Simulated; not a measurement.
The parent structure is CsPbBr₃ in the cubic perovskite structure (space group Pm-3m, No. 221; a = 5.872 Å).

The change: an isotropic linear strain of −4.86 %, atoms relaxed at fixed cell.

Levels (PAW): PBEsol (420 eV, scalar-relativistic without spin-orbit coupling); r2SCAN (500 eV, without spin-orbit coupling).

The geometry is relaxed with PBEsol.

- PBEsol lowest conduction level above the VBM at special points: R 0.68 eV; M 1.42 eV; Γ 2.00 eV; X 2.05 eV
- PBEsol width of the top valence band: 3.19 eV
- PBEsol gap character: direct at R

With r2SCAN at the same geometry, the lowest conduction level above the VBM at special points goes from R 0.68 eV; M 1.42 eV; Γ 2.00 eV; X 2.05 eV to R 1.09 eV; M 1.80 eV; Γ 2.56 eV; X 2.42 eV; the width of the top valence band goes up by 0.28 eV (3.19 eV → 3.47 eV); the gap character remains direct at R.

Single points use the geometry relaxed with PBEsol. Spin-orbit coupling, missing from the scalar runs, can matter with Pb. No phonon test of stability was made. Many cubic perovskites are stable only at high temperature; tilts and polar distortions were not tested. This is not the structure that CsPbBr3 has at room temperature and ambient pressure.
